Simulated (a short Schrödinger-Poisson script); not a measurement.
# Gated Al0.25Ga0.75N/GaN polarisation-induced gas

System: gated Al0.25Ga0.75N/GaN polarisation-induced gas, at 20 K.

| layer | material | thickness (nm) | Na (cm⁻³) |
|---|---|---|---|
| 1 | Al0.25Ga0.75N | 15 | - |
| 2 | GaN | 6000 | 2e14 |

Constants are typed, rounded textbook-type inputs, not results; the design itself was drawn at random and stands for no fabricated device. Al0.25Ga0.75N: permittivity 9.35, conduction-band edge (eV) 0.336, gap (eV) 3.91, electron mass (mₑ) 0.23, Nv at 300 K (cm⁻³) 4.6e19. GaN: permittivity 9.5, conduction-band edge (eV) 0, gap (eV) 3.43, Nv at 300 K (cm⁻³) 4.6e19.

Channel valleys (confinement mass, in-plane density-of-states mass, number): Γ 0.2, 0.2, 1. At the gate the conduction-band edge of layer 1 lies 1.27 eV − eVg above the Fermi level of the channel; the field vanishes at the back. Sheet of polarisation charge: +1.2e13 e/cm² at 15 nm from the gate. The barrier under the gate holds no holes. Gaps are held at their typed values at every temperature. Mesh 0.08 nm at interfaces.

From a short Schrödinger-Poisson script (our own, NumPy): 1D Poisson equation in equilibrium, electrons quantum, Hartree (BenDaniel-Duke, 40 states a valley, the channel's in-plane mass for all, wave functions free to enter the barrier), parabolic valleys, classical holes, full ionisation, no traps, pinning or gate leakage.

```csv
Vg (V),electrons (cm⁻²),in the channel layer,C (μF/cm²),Γ E0 (meV),Γ E1 (meV)
0.5,9.34e12,8.44e12,0.524,-102.7,-9.1
0.3,8.69e12,7.93e12,0.521,-96.2,-7.8
0.1,8.04e12,7.41e12,0.519,-89.6,-6.6
-0.1,7.40e12,6.87e12,0.516,-82.9,-5.5
-0.3,6.75e12,6.33e12,0.514,-76.3,-4.4
-0.5,6.11e12,5.77e12,0.511,-69.6,-3.4
-0.7,5.48e12,5.21e12,0.508,-62.8,-2.4
-0.9,4.84e12,4.64e12,0.506,-56.0,-1.3
-1.1,4.21e12,4.06e12,0.502,-49.2,-0.2
-1.3,3.59e12,3.48e12,0.499,-42.3,1.1
-1.5,2.97e12,2.90e12,0.495,-35.3,2.9
-1.7,2.36e12,2.31e12,0.490,-28.1,5.6
-1.9,1.75e12,1.72e12,0.483,-20.9,8.9
-2.1,1.15e12,1.14e12,0.474,-13.8,11.9
-2.3,5.68e11,5.65e11,0.458,-6.8,14.1
-2.5,2.70e10,2.70e10,0.359,2.7,17.0
```

Gate voltages with under 1e6 electrons/cm² are left out.

Subbands count from the Fermi level.
